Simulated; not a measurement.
A structure of GaSe on PtSe2 (PtSe2 octahedral (1T); facing atoms over hollows or bridges; layers strained to one cell) off equilibrium:

```xyz
7
Lattice="3.7067 0.0000 0.0000 -1.8534 3.2101 0.0000 0.0000 0.0000 28.5200" Properties=species:S:1:pos:R:3 pbc="T T T"
Se     1.8534     1.0700     9.0000
Pt     0.0000     0.0000    10.3100
Se     0.0000     2.1401    11.6200
Se     1.8534     1.0700    14.7200
Ga     0.0000     0.0000    15.8900
Ga     0.0000     0.0000    18.3500
Se     1.8534     1.0700    19.5200
```

Calculation: PBE (plane waves to 420 eV, PAW). No spin–orbit coupling. Its k-point mesh 9×9×1, Fermi–Dirac width 0.01 eV. A dipole correction is on.

Problem. What forces act on the atoms (eV/Å, in the order given)?

Solution. 
```csv
atom,Fx,Fy,Fz
Se1,0.000,0.000,-0.290
Pt2,0.000,0.000,0.060
Se3,0.000,0.000,0.097
Se4,0.000,0.000,-0.320
Ga5,0.000,0.000,0.397
Ga6,0.000,0.000,-0.373
Se7,0.000,0.000,0.429
```
